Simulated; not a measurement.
Base system: OsSb₂ (space group Pnnm, No. 58; a = 5.9546 Å, b = 6.6881 Å, c = 3.2045 Å).

Levels (PAW): PBEsol (420 eV, spin-orbit coupling left out); r2SCAN (500 eV, no SOC).

The geometry is relaxed with PBEsol.

* **PBEsol gap character**: indirect, R → k = (0, 0, 0.267) in the run's primitive reciprocal basis
* **PBEsol lowest conduction level above the VBM at special points**: Z 1.07 eV; T 1.07 eV; R 1.10 eV; U 1.42 eV
* **PBEsol pressure**: 0.00 GPa

Q: What does r2SCAN give at this geometry for the gap character, lowest conduction level above the VBM at special points and pressure?

A: The gap character stays indirect, R → k = (0, 0, 0.267) in the run's primitive reciprocal basis; the lowest conduction level above the VBM at special points changes from Z 1.07 eV; T 1.07 eV; R 1.10 eV; U 1.42 eV to Z 1.32 eV; T 1.35 eV; R 1.40 eV; U 1.72 eV; the pressure goes from zero to 2.61 GPa.

Single points use the geometry relaxed with PBEsol. Their cutoffs differ, which shifts pressures a little. With Os and Sb present, leaving out spin-orbit coupling can change the band edges. No phonon test of stability was made.
